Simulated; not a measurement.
Input for Zr-slab alone, frozen as in the stack:

Input:
```yaml
crystal:
  lattice:
    - [6.637711144, 0.0, 0.0]
    - [-3.318855572, 5.748426474, 0.0]
    - [0.0, 0.0, 28.78]
  atoms:
    - { symbol: Zr, position: [0.0, 0.0, 0.404305631] }
    - { symbol: Zr, position: [-0.019299157, 0.508233541, 0.411756944] }
    - { symbol: Zr, position: [0.527532698, 0.019299157, 0.411756944] }
    - { symbol: Zr, position: [0.491766459, 0.472467302, 0.411756944] }
    - { symbol: Zr, position: [0.847707215, 0.169344136, 0.495390067] }
    - { symbol: Zr, position: [0.830655864, 0.678363078, 0.495390067] }
    - { symbol: Zr, position: [0.321636922, 0.152292785, 0.495390067] }
    - { symbol: Zr, position: [0.333333333, 0.666666667, 0.495183032] }
    - { symbol: Zr, position: [0.0, 0.0, 0.584559191] }
    - { symbol: Zr, position: [0.0, 0.5, 0.584152103] }
    - { symbol: Zr, position: [0.5, 0.0, 0.584152103] }
    - { symbol: Zr, position: [0.5, 0.5, 0.584152103] }
    - { symbol: Zr, position: [0.833333333, 0.166666667, 0.665991925] }
    - { symbol: Zr, position: [0.833333333, 0.666666667, 0.665991925] }
    - { symbol: Zr, position: [0.333333333, 0.166666667, 0.665991925] }
    - { symbol: Zr, position: [0.333333333, 0.666666667, 0.665743852] }
  symmetry: { detect: true }
basis:
  ecutwfc: 420
  ecutrho_ratio: 4
  xc_grid: 2
kpoints:
  mp_grid: { grid: [6, 6, 1] }
hamiltonian:
  xc: pbe
  dispersion: d3bj
  pseudopotentials: { kind: paw }
scf:
  n_extra_bands: 30
  occupations: { method: fermi_dirac, width: 0.05 }
output:
  forces: true
  eigenvalues: true
efield:
  axis: 3
  dipole_correction: true
```

Method: PBE+D3(BJ) (plane waves to 420 eV, PAW). No spin–orbit coupling. Its k-point mesh 6×6×1, Fermi–Dirac width 0.05 eV. A dipole correction is on.

Write the closing report of this run, without the band table and long remarks, to eight decimals at most.


```
SCF converged after 9 iterations
Free energy (F): -66939.546064 eV
Harris-Foulkes:  -66939.546064 eV  (|F-HF|=7.33e-9)
Internal energy: -66939.320066 eV  (E = F + TS)
E sigma→0 (E₀):  -66939.433065 eV
Entropy (-TS):   -0.225998 eV (-14.125 meV/atom)
Fermi energy:    2.177301 eV
Dipole field:    D = -0.001287 V/Å  (p = -0.007810 e·Å, saw-weighted, corrected)
Work function:   Φ+ = 4.0826 eV   Φ− = 4.0455 eV
Levels:          The Fermi level and band energies are counted from a zero that moves with the ramp; work functions are not
--- Per-component energies (eV) ---
  E_band       = -3824.363087
  E_kinetic    = 5296.695191
  E_local      = -194954.655469  (includes V_loc(G=0)·N_el)
  E_nonlocal   = 1293.907533
  E_hartree    = 94429.880792
  E_xc         = -2568.547997
  E_vxc        = -3030.608839  (∫ρ·V_xc dr)
  E_paw        = -47266.333925  (= ΣΔE_a)
  E_vpaw       = -1289.488916  (= ΣTr[D̂ρ^β])
  E_aug_tail   = 0.000393  (compensation charges beyond the density's cutoff)
  E_efield     = 0.000005  (sawtooth field / dipole correction)
  E_vefield    = 0.026359  (∫n·V_field dr)
  E_ewald      = 76835.867478
  E_disp       = -6.134067  (pairwise vdW)
  E_smearing   = -0.225998  (= −TS)
  E_closure    = 0.000000  (closes the sum)
  Σ components = -66939.546064   (vs F -66939.546064, Δ=0.00e0)
--- Forces (eV/Å), atoms counted from 1 ---
  atom   1  Zr    0.00000000    0.00000000     0.95367993
  atom   2  Zr     0.42096083    -0.12298146     0.23875623
  atom   3  Zr    -0.31698548    -0.30307204     0.23875623
  atom   4  Zr    -0.10397535     0.42605350     0.23875623
  atom   5  Zr    -0.03976825     0.06931861    -0.48509967
  atom   6  Zr    -0.04014755    -0.06909962    -0.48509967
  atom   7  Zr     0.07991581    -0.00021899    -0.48509967
  atom   8  Zr     0.00000000     0.00000000    -0.55743462
  atom   9  Zr    0.00000000    0.00000000     0.06250857
  atom  10  Zr    -0.01264188     0.09527948     0.09369340
  atom  11  Zr     0.08883539    -0.03669155     0.09369340
  atom  12  Zr    -0.07619351    -0.05858793     0.09369340
  atom  13  Zr    -0.05229448     0.01627187    -0.00657905
  atom  14  Zr     0.01205539    -0.05342428    -0.00657905
  atom  15  Zr     0.04023909     0.03715241    -0.00657905
  atom  16  Zr    0.00000000     0.00000000     0.01890823
  max |Σ_I F_I| component: 2.52e-5 eV/Å
```

Cost: very roughly 110 core-seconds.
